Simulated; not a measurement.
Response to strain in Ba

The parent structure is Ba in the bcc (W type) structure (space group Im-3m, No. 229; a = 5.024 Å; relaxed with 0.1 eV smearing). Axes: x, y, z lie along the cube axes.

Strains are applied to the cell and any free atomic positions relax.

The values are results of PBE, PAW, 420 eV (no spin-orbit coupling), not measurements.

Notes on the quantities. energy relative to the base: free energy F; pressure: mean of the normal stresses, compression positive.

```csv
case,energy relative to the base,pressure,volume per atom
base,0 meV/atom,0.0 GPa,63.41 Å³
uniaxial strain ε_zz = −3.00 %,[?],0.3 GPa,61.51 Å³
uniaxial strain ε_zz = −2.50 %,[?],0.2 GPa,61.82 Å³
uniaxial strain ε_zz = −2.00 %,[?],0.2 GPa,62.14 Å³
uniaxial strain ε_zz = −1.50 %,+0.5 meV/atom,0.1 GPa,62.46 Å³
uniaxial strain ε_zz = +0.50 %,+0.1 meV/atom,0.0 GPa,63.73 Å³
uniaxial strain ε_zz = +1.00 %,+0.2 meV/atom,-0.1 GPa,64.04 Å³
uniaxial strain ε_zz = +1.50 %,+0.5 meV/atom,-0.1 GPa,64.36 Å³
uniaxial strain ε_zz = +2.00 %,[?],-0.2 GPa,64.68 Å³
uniaxial strain ε_zz = +3.00 %,+1.9 meV/atom,-0.2 GPa,65.31 Å³
```

### Question
What belongs in the blanks?

### Answer

- uniaxial strain ε_zz = −3.00 %, energy relative to the base: +2.2 meV/atom
- uniaxial strain ε_zz = −2.50 %, energy relative to the base: +1.5 meV/atom
- uniaxial strain ε_zz = −2.00 %, energy relative to the base: +1.0 meV/atom
- uniaxial strain ε_zz = +2.00 %, energy relative to the base: +0.9 meV/atom

Whether these cells are dynamically stable was not tested.
